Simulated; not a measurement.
All values below come from PBE (plane waves to 420 eV, PAW).

Electrostatic potential energy of an electron, averaged over planes parallel to the surface, in eV from the Fermi level, for the (210) surface of germanium in its 1x1 cell, relaxed from an ideal cut (the real face may reconstruct), outermost plane spacing 0.64 Å in the ideal cut (inside the slab this is the smooth PAW pseudo-potential, whose depth depends on the PAW potentials and is not the true mean inner potential; the vacuum level is physical):

```json
[
 {"z (Å)": "3.66", "V (eV)": "4.31"},
 {"z (Å)": "3.94", "V (eV)": "4.31"},
 {"z (Å)": "4.22", "V (eV)": "4.31"},
 {"z (Å)": "4.50", "V (eV)": "4.31"},
 {"z (Å)": "4.78", "V (eV)": "4.30"},
 {"z (Å)": "5.06", "V (eV)": "4.30"},
 {"z (Å)": "5.34", "V (eV)": "4.30"},
 {"z (Å)": "5.62", "V (eV)": "4.28"},
 {"z (Å)": "5.91", "V (eV)": "4.26"},
 {"z (Å)": "6.19", "V (eV)": "4.20"},
 {"z (Å)": "6.47", "V (eV)": "4.09"},
 {"z (Å)": "6.75", "V (eV)": "3.86"},
 {"z (Å)": "7.03", "V (eV)": "3.39"},
 {"z (Å)": "7.31", "V (eV)": "2.38"},
 {"z (Å)": "7.59", "V (eV)": "1.15"},
 {"z (Å)": "7.88", "V (eV)": "-0.01"},
 {"z (Å)": "8.16", "V (eV)": "-1.12"},
 {"z (Å)": "8.44", "V (eV)": "-2.51"},
 {"z (Å)": "8.72", "V (eV)": "-3.60"},
 {"z (Å)": "9.00", "V (eV)": "-4.27"},
 {"z (Å)": "9.28", "V (eV)": "-4.72"},
 {"z (Å)": "9.56", "V (eV)": "-4.45"},
 {"z (Å)": "9.84", "V (eV)": "-3.87"},
 {"z (Å)": "10.12", "V (eV)": "-3.36"},
 {"z (Å)": "10.41", "V (eV)": "-3.24"},
 {"z (Å)": "10.69", "V (eV)": "-3.11"},
 {"z (Å)": "10.97", "V (eV)": "-2.93"},
 {"z (Å)": "11.25", "V (eV)": "-3.00"},
 {"z (Å)": "11.53", "V (eV)": "-3.04"},
 {"z (Å)": "11.81", "V (eV)": "-3.39"},
 {"z (Å)": "12.09", "V (eV)": "-3.47"},
 {"z (Å)": "12.38", "V (eV)": "-3.63"},
 {"z (Å)": "12.66", "V (eV)": "-3.57"},
 {"z (Å)": "12.94", "V (eV)": "-3.24"},
 {"z (Å)": "13.22", "V (eV)": "-3.13"},
 {"z (Å)": "13.50", "V (eV)": "-2.97"},
 {"z (Å)": "13.78", "V (eV)": "-3.13"},
 {"z (Å)": "14.06", "V (eV)": "-3.24"},
 {"z (Å)": "14.34", "V (eV)": "-3.57"},
 {"z (Å)": "14.62", "V (eV)": "-3.63"},
 {"z (Å)": "14.91", "V (eV)": "-3.47"},
 {"z (Å)": "15.19", "V (eV)": "-3.39"},
 {"z (Å)": "15.47", "V (eV)": "-3.04"},
 {"z (Å)": "15.75", "V (eV)": "-3.00"},
 {"z (Å)": "16.03", "V (eV)": "-2.93"},
 {"z (Å)": "16.31", "V (eV)": "-3.11"},
 {"z (Å)": "16.59", "V (eV)": "-3.24"},
 {"z (Å)": "16.88", "V (eV)": "-3.36"},
 {"z (Å)": "17.16", "V (eV)": "-3.87"},
 {"z (Å)": "17.44", "V (eV)": "-4.45"},
 {"z (Å)": "17.72", "V (eV)": "-4.72"},
 {"z (Å)": "18.00", "V (eV)": "-4.27"},
 {"z (Å)": "18.28", "V (eV)": "-3.60"},
 {"z (Å)": "18.56", "V (eV)": "-2.51"},
 {"z (Å)": "18.84", "V (eV)": "-1.12"},
 {"z (Å)": "19.12", "V (eV)": "-0.01"},
 {"z (Å)": "19.41", "V (eV)": "1.15"},
 {"z (Å)": "19.69", "V (eV)": "2.38"},
 {"z (Å)": "19.97", "V (eV)": "3.39"},
 {"z (Å)": "20.25", "V (eV)": "3.86"},
 {"z (Å)": "20.53", "V (eV)": "4.09"},
 {"z (Å)": "20.81", "V (eV)": "4.20"},
 {"z (Å)": "21.09", "V (eV)": "4.26"},
 {"z (Å)": "21.38", "V (eV)": "4.28"},
 {"z (Å)": "21.66", "V (eV)": "4.30"},
 {"z (Å)": "21.94", "V (eV)": "4.30"},
 {"z (Å)": "22.22", "V (eV)": "4.30"},
 {"z (Å)": "22.50", "V (eV)": "4.31"},
 {"z (Å)": "22.78", "V (eV)": "4.31"},
 {"z (Å)": "23.06", "V (eV)": "4.31"},
 {"z (Å)": "23.34", "V (eV)": "4.31"}
]
```

Set-up: 18 atoms, 10.9 Å thick at the start; mesh 5x4x1; 0.025 eV smearing; dipole correction on; all atoms relaxed; symmetry of the start imposed; no spin (no spin-polarised run to compare, though such a face may carry moments), no spin-orbit, no U. The slab shows no gap on its mesh.

The vacuum level lies 4.31 eV above the Fermi level over the top face and 4.31 eV above it under the bottom face.
